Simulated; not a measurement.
KF, response to strain

Start from KF in the rock salt structure (space group Fm-3m, No. 225; a = 5.307 Å). Axes: x, y, z lie along the cube axes.

Strains are applied to the cell and any free atomic positions relax.

Calculations: Kohn–Sham DFT with the PBEsol functional, run with PAW and 420 eV plane waves, no SOC.

Candidates:
(a) uniaxial strain ε_zz = −2.50 %
(b) uniaxial strain ε_zz = +3.00 %
(c) uniaxial strain ε_zz = +0.50 %

Base values:

The band gap is 6.15 eV.

### Question
Order them by band gap, highest first.

### Answer
(a) uniaxial strain ε_zz = −2.50 % (6.25 eV), (c) uniaxial strain ε_zz = +0.50 % (6.12 eV), (b) uniaxial strain ε_zz = +3.00 % (5.99 eV)

No phonon test of stability was made.
